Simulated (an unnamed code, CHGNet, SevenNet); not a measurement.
**MoS2 (R3m, No. 160, 3 atoms in the cell; start mp-1434; the layered 3R polytype, itself a measured phase; the common 2H polytype has another space group): properties by level of theory**

```csv
level (code),equilibrium lattice constant a (Å),lattice parameter c (Å)
CHGNet-r²SCAN,3.185,19.570
SevenNet-l3i5,3.189,22.706
PBE (unnamed code),3.185,about 22
r²SCAN+rVV10 (unnamed code),3.175,18.588
```

Caveats: PBE lacks long-range dispersion, and SevenNet-l3i5 was trained on PBE data, so both space the layers much wider than r²SCAN+rVV10 does; under PBE the energy hardly changes with the layer spacing, so its c is only rough, and the minimum lies somewhat above 22 Å; the relaxation could not lower the start's symmetry, so the cell can be a saddle point above a distorted one (CHGNet-r²SCAN, SevenNet-l3i5, PBE). The unnamed code's density-functional and Hartree–Fock values are scalar-relativistic unless marked +SOC, with PAW data made under PBE.

The crystal itself was run without spin with PBE, r²SCAN+rVV10; a magnetic state was not tried in these runs.

The computed numbers hold no vibrational or temperature effects.

A start named mp-… is a Materials Project structure, which need not be a measured phase.

The unnamed code is a quantum-chemistry and plane-wave program.
